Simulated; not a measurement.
## A computed series for CsPbCl3: response to strain

The parent structure is CsPbCl$_{3}$ in the cubic perovskite structure (space group Pm-3m, No. 221; a = 5.619 Å). Axes: x, y, z lie along the cube axes.

Strains are applied to the cell and any free atomic positions relax; under biaxial strain the out-of-plane vector relaxes too.

All numbers come from PBEsol/PAW, without spin-orbit coupling.

Candidates:
(a) biaxial strain −2.00 %, plane normal [111], relaxed out of plane
(b) biaxial strain −1.00 %, plane normal [111], relaxed out of plane
(c) biaxial strain −2.50 %, plane normal [111], relaxed out of plane

Notes on the quantities. energy relative to the base: free energy F.

**Question.** Order them by energy relative to the base, highest first.

**Answer.** (c) biaxial strain −2.50 %, plane normal [111], relaxed out of plane (+3.1 meV/atom), (a) biaxial strain −2.00 %, plane normal [111], relaxed out of plane (+2.0 meV/atom), (b) biaxial strain −1.00 %, plane normal [111], relaxed out of plane (+0.5 meV/atom)

Stability against distortions was not tested. Many cubic perovskites are stable only at high temperature; tilts and polar distortions were not tested. This is not the structure that CsPbCl3 has at room temperature and ambient pressure.
